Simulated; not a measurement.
The reference is Pt in the fcc (Cu type) structure (space group Fm-3m, No. 225; a = 3.895 Å; relaxed with 0.1 eV smearing). Axes: x, y, z lie along the cube axes.

Method: LDA, PAW, 420 eV (scalar-relativistic without spin-orbit coupling).

Strains are applied to the cell and any free atomic positions relax.

One change was made to it. Results:

The energy rises by 0.5 meV/atom; the shortest interatomic distance shrinks by 0.0157 Å, from 2.754 Å to 2.739 Å; the pressure (mean of the normal stresses, compression positive) stays 0.0 GPa.

### Question
Name the change that was made.
A) tensor shear ε_xy = +1.43 %
B) tensor shear ε_xy = +1.14 %
C) tensor shear ε_xy = +0.57 %
D) tensor shear ε_xy = +1.71 %

### Answer
C, tensor shear ε_xy = +0.57 %. For comparison, the energy relative to the base in the other runs: tensor shear ε_xy = +1.43 % gives +3.5 meV/atom; tensor shear ε_xy = +1.71 % gives +5.0 meV/atom; tensor shear ε_xy = +1.14 % gives +2.2 meV/atom.

Stability against distortions was not tested. All final runs are without spin polarisation.
